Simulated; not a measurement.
**A computed series for Li2Ca: response to strain**

Consider Li2Ca in the cubic Laves (MgCu2 type) structure (space group Fd-3m, No. 227).

```
CELL_PARAMETERS angstrom
      0.00000     4.33670     4.33670
      4.33670     0.00000     4.33670
      4.33670     4.33670     0.00000
ATOMIC_POSITIONS crystal
  Li 0.62500 0.62500 0.12500
  Li 0.62500 0.12500 0.62500
  Li 0.62500 0.62500 0.62500
  Li 0.12500 0.62500 0.62500
  Ca 0.25000 0.25000 0.25000
  Ca 0.00000 0.00000 0.00000
```

Cartesian axes are those of the cell as printed.

Strains are applied to the cell and any free atomic positions relax; under biaxial strain the out-of-plane vector relaxes too; under stress the whole cell relaxes.

Calculations: DFT with PBEsol, PAW potentials and a 420 eV plane-wave cutoff, without spin-orbit coupling.

Notes on the quantities. energy relative to the base: free energy F; pressure: mean of the normal stresses, compression positive.

| case | energy relative to the base | pressure | shortest interatomic distance |
|---|---|---|---|
| base | 0 meV/atom | 0.0 GPa | 3.067 Å |
| biaxial strain +2.14 %, plane normal [001], relaxed out of plane | +2.1 meV/atom | -0.4 GPa | 3.071 Å |
| biaxial strain −3.90 %, plane normal [111], relaxed out of plane | +8.6 meV/atom | 0.8 GPa | 2.947 Å |
| isotropic strain +3.66 % | +15 meV/atom | -1.5 GPa | 3.179 Å |
| isotropic strain +4.68 % | +25 meV/atom | -1.8 GPa | 3.210 Å |
| uniaxial strain ε_xx = +0.94 % | +0.2 meV/atom | -0.2 GPa | 3.067 Å |
| uniaxial strain ε_xx = +4.65 % | +4.6 meV/atom | -0.7 GPa | 3.067 Å |
| uniaxial strain ε_yy = −0.71 % | +0.1 meV/atom | 0.1 GPa | 3.056 Å |
| uniaxial stress, 1 GPa tension along x | +4.7 meV/atom | – | 3.017 Å |

Without a gap, meshes like the base's 9×9×9 leave anisotropic stresses uncertain by several tenths of a GPa, and small strain energies with them. Beyond what the load breaks, stability against distortions was not tested.
